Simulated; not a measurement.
**TeO₂ (Pbca, No. 61): band gap by level of theory**

No measured value is used here.

Unless a cell is named, each level is at its own relaxed cell (PBEsol-D3(BJ) 14.42, r²SCAN 15.93, HSE06 16.60, PBE0 16.53 Å³/atom).

Task: Put these levels in order of the band gap that they give for TeO₂ (Pbca, No. 61), smallest first: HSE06, PBE0, PBEsol-D3(BJ), r²SCAN.

Result: PBEsol-D3(BJ) (1.97 eV), r²SCAN (2.70 eV), HSE06 (3.60 eV), PBE0 (4.31 eV)

Computed values are for a static lattice. Spin–orbit coupling is included only where a level's name says +SOC; with heavier elements it mostly lowers gaps and can invert bands.  Each level is taken at its own relaxed cell. Cutoffs and k meshes differ between the levels. The program's density-functional and Hartree–Fock values are scalar-relativistic unless marked +SOC, with PAW data made under PBE.
